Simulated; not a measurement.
The reference is SnSe2 in the CdI2 type structure (space group P-3m1, No. 164; a = 3.794 Å, c = 5.744 Å as relaxed at the level below, which makes c clearly shorter than measured; layered, stacked along the Cartesian z axis). Axes: x lies along a and z along c of the hexagonal cell.

Level of theory: Kohn–Sham DFT with the PBEsol-D3(BJ) functional, run with PAW and 420 eV plane waves, without spin-orbit coupling.

Strains are applied to the cell and any free atomic positions relax.

One change was made to it. Results:

```csv
quantity,base,after
energy relative to the base (free energy F),0 meV/atom,+0.8 meV/atom
"pressure (mean of the normal stresses, compression positive)",0.0 GPa,-0.6 GPa
```

**Question.** What was done to the base?
A) uniaxial strain ε_xx = −3.00 %
B) uniaxial strain ε_xx = +2.50 %
C) uniaxial strain ε_xx = −1.50 %
D) uniaxial strain ε_xx = +1.00 %

**Answer.** D, uniaxial strain ε_xx = +1.00 %. For comparison, the pressure in the other runs: uniaxial strain ε_xx = −3.00 % gives 1.9 GPa; uniaxial strain ε_xx = +2.50 % gives -1.4 GPa; uniaxial strain ε_xx = −1.50 % gives 0.9 GPa.

A case with no gap was solved on a k-mesh chosen for an insulator, which is coarse for it. Stability against distortions was not tested. The final runs are not spin-polarised.
